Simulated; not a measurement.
# HfO2 under a change: uniaxial stress, 5 GPa tension along x

The parent structure is HfO$_{2}$ (space group P4_2/nmc, No. 137; a = 3.6048 Å, c = 5.2650 Å). Axes: x, y, z lie along a, b, c of the conventional cell.

Now apply this change: uniaxial stress, 5 GPa tension along x, with the cell and atoms free to relax against it.

Method: PBE, PAW, 420 eV (no spin-orbit coupling), earlier PAW set. Settings: 9×9×6 k-points, 0.05 eV Fermi–Dirac smearing.

```json
[
 {"quantity": "volume per atom", "base": "11.40 Å³", "changed": "11.50 Å³", "shift": "+0.10 Å³"},
 {"quantity": "space group", "base": "P4_2/nmc (No. 137)", "changed": "Pmmn (No. 59)", "shift": "–"},
 {"quantity": "shortest interatomic distance", "base": "207.0 pm", "changed": "205.5 pm", "shift": "-1.44 pm"},
 {"quantity": "energy relative to the base (free energy F)", "base": "0 meV/atom", "changed": "+4.6 meV/atom", "shift": "+4.6 meV/atom"},
 {"quantity": "band gap", "base": "4.67 eV", "changed": "4.57 eV", "shift": "-0.10 eV"},
 {"quantity": "gap character", "base": "–", "changed": "indirect, Z → Γ", "shift": "–"},
 {"quantity": "smallest direct gap", "base": "4.73 eV", "changed": "4.63 eV", "shift": "-0.10 eV"},
 {"quantity": "strain response (xx, yy, zz)", "base": "–", "changed": "(+2.57, −1.55, −0.10) %", "shift": "–"},
 {"quantity": "secant Young's modulus along x", "base": "–", "changed": "190 GPa", "shift": "–"},
 {"quantity": "mean lateral Poisson ratio", "base": "–", "changed": "0.32", "shift": "–"}
]
```

With Hf present, leaving out spin-orbit coupling can change the band edges. Beyond what the load breaks, stability against distortions was not tested. This is not the structure that HfO2 has at room temperature and ambient pressure. k-point labels follow each cell's own Brillouin zone.
